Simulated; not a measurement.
# What strain tensor (xx, yy, zz, yz, xz, xy) = (+0.34, −0.62, +0.03, −1.55, −0.30, +0.49) % does to Mo

Start from Mo in the bcc (W type) structure (space group Im-3m, No. 229; a = 3.161 Å; relaxed with 0.1 eV smearing). Axes: x, y, z lie along the cube axes.

Now apply this change: strain tensor (xx, yy, zz, yz, xz, xy) = (+0.34, −0.62, +0.03, −1.55, −0.30, +0.49) %, atoms relaxed at fixed cell.

All numbers come from PBE (plane waves to 420 eV, PAW, no spin-orbit coupling). Settings: 29×29×29 k-points, 0.1 eV Fermi–Dirac smearing.

The volume per atom falls by 0.04 Å³ (15.79 Å³ → 15.75 Å³) and the space group changes from Im-3m (No. 229) to P-1 (No. 2). The shortest interatomic distance decreases by 0.034 Å, from 2.738 Å to 2.704 Å and the energy grows by 6.1 meV/atom. The pressure (mean of the normal stresses, compression positive) goes from zero to 0.9 GPa and the band gap stays zero. The stress (xx, yy, zz, yz, xz, xy; compression positive) comes out as (-0.3, 2.4, 0.5, 3.1, 0.5, -0.9) GPa.

Cost of the whole job for the changed cell (relaxation, final SCF and bands): about 4 core-minutes (a rough figure).

Whether these cells are dynamically stable was not tested. All final runs are without spin polarisation.

The program is a first-principles code.
